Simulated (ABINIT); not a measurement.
A self-consistent single point of HfO2 (I4mm, 3 atoms in the cell) with ABINIT.

Computed with PBE, norm-conserving pseudopotentials (PseudoDojo nc-sr-05 PBE standard) (plane waves; ABINIT 10.0.3).

```
HfO2
1.0
    0.00000     2.53238     2.53238
    2.53238     0.00000     2.53238
    2.53238     2.53238     0.00000
Hf O
1 2
Direct
  0.00987   0.00987   0.99013
  0.25000   0.25000   0.25000
  0.75000   0.75000   0.75000
```

Reference input (self-consistent single point, DFT, PBE, plane waves, norm-conserving pseudopotentials (PseudoDojo nc-sr-05 PBE standard)): pseudos = [Hf.upf, O.upf]; ecut = 42 Ha; occopt = 3; tsmear = 0.00073499 Ha; ngkpt = 4 4 4; nshiftk = 1; shiftk = 0 0 0; potentials = PseudoDojo nc-sr-05 PBE standard; nband = 17; kptopt = 1; nstep = 100; tolvrs = 1e-12. This run's input differs from it in these lines:

```diff
@@ -21,3 +21,3 @@
 kptopt 1
-ngkpt 4 4 4
+ngkpt 5 5 5
 nshiftk 1
```

The program printed (abridged):

```
--- !BeginCycle
solver: {iscf: 7, nstep: 100, nline: 4, wfoptalg: 0, }
tolerances: {tolvrs: 1.00E-12, }
...

     iter   Etot(hartree)      deltaE(h)  residm     vres2
 ETOT  1  -89.388945207916    -8.939E+01 1.172E-01 1.312E+03
 ETOT  2  -89.155323103480     2.336E-01 1.634E-02 2.192E+03
 ETOT  3  -89.698346081303    -5.430E-01 7.616E-03 3.288E+01
 ETOT  4  -89.704721772537    -6.376E-03 1.199E-03 1.532E+00
 ETOT  5  -89.704917365706    -1.956E-04 3.938E-04 1.659E-01
   [... 3 lines left out ...]
 ETOT  9  -89.704959599129    -2.916E-10 7.010E-05 2.324E-08
 ETOT 10  -89.704959599129    -1.990E-13 4.085E-05 3.022E-09
 ETOT 11  -89.704959599129     2.132E-13 3.023E-05 4.460E-11
 ETOT 12  -89.704959599129    -5.542E-13 1.731E-05 3.817E-13
 At SCF step   12       vres2   =  3.82E-13 < tolvrs=  1.00E-12 =>converged.

 Cartesian components of stress tensor (hartree/bohr^3)
  sigma(1 1)= -8.88800857E-05  sigma(3 2)=  0.00000000E+00
  sigma(2 2)= -8.88800857E-05  sigma(3 1)=  0.00000000E+00
  sigma(3 3)= -8.90653154E-05  sigma(2 1)=  0.00000000E+00

 ----iterations are completed or convergence reached----

 reduced coordinates (array xred) for    3 atoms
       0.009872000000      0.009872000000      0.990128000000
       0.250000000000      0.250000000000      0.250000000000
       0.750000000000      0.750000000000      0.750000000000
 cartesian forces (eV/Angstrom) at end:
    1     -0.00000000000000     0.00000000000000    -0.25942095266175
    2     -0.00000000000000     0.00000000000000     0.12971047633088
   [... lines left out ...]
 Fermi (or HOMO) energy (hartree) =   0.37313   Average Vxc (hartree)=  -0.44741
   [... lines left out ...]
total_energy        : -8.97049595991292E+01
total_energy_eV     : -2.44099608979770E+03
band_energy         : -7.63774544277401E+00
...

-Cartesian components of stress tensor (GPa)         [Pressure=  2.6168E+00 GPa]
- sigma(1 1)= -2.61494196E+00  sigma(3 2)=  0.00000000E+00
- sigma(2 2)= -2.61494196E+00  sigma(3 1)=  0.00000000E+00
- sigma(3 3)= -2.62039161E+00  sigma(2 1)=  0.00000000E+00

 Calculation completed.
```

The run converged in 12 iterations. Against the reference run the free energy stays essentially unchanged (within 1 meV/atom), the pressure moves little (2.61 to 2.62 GPa), the largest force moves little (0.258 to 0.259 eV/Å) and the gap on the mesh goes from 3.848 to 4.141 eV.

The starting cell has typed, rounded lattice constants, without a prior relaxation at this level. Its lattice was rescaled by up to half a per cent. One atom was moved a little off its site on purpose. Spin-orbit coupling is off. Another mesh or the band path of this cell gives a smaller gap, so this value is not converged in the mesh.

Cost on one core of a shared machine: roughly 60 s.
